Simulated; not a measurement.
Start of a relaxation of (BeS)4/(ZnO)5 zinc blende (111) superlattice on BeS (ZnO held in this type, which need not be the stable form):

```
CELL_PARAMETERS angstrom
      3.44789     0.00000     0.00000
     -1.72395     2.98596     0.00000
      0.00000     0.00000    24.15749
ATOMIC_POSITIONS crystal
  Be 0.00000 0.00000 0.00000
  S  0.00000 0.00000 0.08740
  Be 0.33333 0.66667 0.11654
  S  0.33333 0.66667 0.20394
  Be 0.66667 0.33333 0.23307
  S  0.66667 0.33333 0.32047
  Be 0.00000 0.00000 0.34961
  S  0.00000 0.00000 0.43701
  Zn 0.33333 0.66667 0.46492
  O  0.33333 0.66667 0.54500
  Zn 0.66667 0.33333 0.57169
  O  0.66667 0.33333 0.65177
  Zn 0.00000 0.00000 0.67846
  O  0.00000 0.00000 0.75854
  Zn 0.33333 0.66667 0.78524
  O  0.33333 0.66667 0.86531
  Zn 0.66667 0.33333 0.89201
  O  0.66667 0.33333 0.97209
```

These are PBE (plane waves to 420 eV, PAW) values and carry that method's errors. No spin–orbit coupling. Its k-point mesh 9×9×1, Fermi–Dirac width 0.01 eV.

Held fixed: cell quantities a, b, angles; free forces relaxed under 0.02 eV/Å.

### Question
What does it relax into, and how much energy is released?

### Answer
The energy falls by 0.830 eV, and the end has space group P3m1, which the start had and the run cannot lower.

```
CELL_PARAMETERS angstrom
      3.44789     0.00000     0.00000
     -1.72395     2.98596     0.00000
      0.00000     0.00000    24.24047
ATOMIC_POSITIONS crystal
  Be 0.00000 0.00000 0.99472
  S  0.00000 0.00000 0.08075
  Be 0.33333 0.66667 0.10949
  S  0.33333 0.66667 0.19668
  Be 0.66667 0.33333 0.22570
  S  0.66667 0.33333 0.31290
  Be 0.00000 0.00000 0.34171
  S  0.00000 0.00000 0.42835
  Zn 0.33333 0.66667 0.47168
  O  0.33333 0.66667 0.55333
  Zn 0.66667 0.33333 0.57730
  O  0.66667 0.33333 0.65935
  Zn 0.00000 0.00000 0.68317
  O  0.00000 0.00000 0.76536
  Zn 0.33333 0.66667 0.78891
  O  0.33333 0.66667 0.87124
  Zn 0.66667 0.33333 0.89489
  O  0.66667 0.33333 0.97751
```
